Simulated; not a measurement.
Consider PbTe in the rock salt structure (space group Fm-3m, No. 225; a = 6.5695 Å).

Calculations: PBE (PAW, without spin-orbit coupling).

Base values:

```
Quantity                             Value
-----------------------------  -----------
Gap character                  direct at L
Band gap                           0.83 eV
Width of the top valence band      2.52 eV
```

Perturbation: an isotropic linear strain of −1.00 %; the atoms relax in the strained cell.

**Question.** How does this affect the gap character, band gap and width of the top valence band?

**Answer.** The gap character remains direct at L; the band gap shrinks by 0.06 eV, from 0.83 eV to 0.77 eV; the width of the top valence band rises by 0.17 eV (2.52 eV → 2.69 eV).

Spin-orbit coupling, left out here, strongly narrows the gap of PbTe at L, so these gaps lie well above the measured one. Gaps are Kohn–Sham eigenvalue differences. No phonon test of stability was made.
